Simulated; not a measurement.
C: shear stress against shear

C (diamond, Fd-3m, 5.695 Å³/atom and stress up to 0.01 GPa in the relaxed cell, cube axes along x, y and z) under an engineering shear γ in the xy plane. PBE in a plane-wave DFT program (PAW, default set), 420 eV, 16×16×16 Γ-centred mesh, Fermi-Dirac smearing 0.05 eV; ions are relaxed, or left where forces stay under 0.02 eV/Å, within the symmetry of each cell. Stress is positive for a compressed cell.

Here s stands for strain and y for shear stress.

```csv
strain (%),shear stress (GPa)
0.00,0.00
0.58,-3.23
1.14,-6.36
1.72,-9.59
4.00,?
```

The 4 complete rows are fitted with a straight line, y against s. Means: s 0.86000, y -4.795. About the means, the sum of products is -9.1238 and the sum of squares of s is 1.6360; the slope is their ratio. Least squares gives y = 0.001 - 5.5769·s. Residuals (row less fit): -0.001, 0.004, -0.003, 0.001; standard error 0.004 (degrees of freedom: 2). The slope gives the elastic constant C44 = 557.7 ± 0.3 GPa (± standard error of the fit, which holds the terms cut off).

Problem. What does the fit predict for y at s = 4.00, and how far is the calculated value from it?

Solution. y = 0.001 - 5.5769 × 4.00 = -22.307 GPa. The calculation gives -22.34 GPa, 0.033 GPa below the prediction (0.1 % of the range of y in the table). The row lies outside the fitted rows, so this is an extrapolation. The scatter of the fitted rows lies at the last printed digit.

Rows are the converged runs of the series near zero and its far end, less any whose ions stayed unrelaxed beside relaxed ones; series whose fitted rows scatter by over a few per cent of the range, as at a crossing or softening among them, aren't shown in this form. Most that stay on the fit to the last digits aren't either.
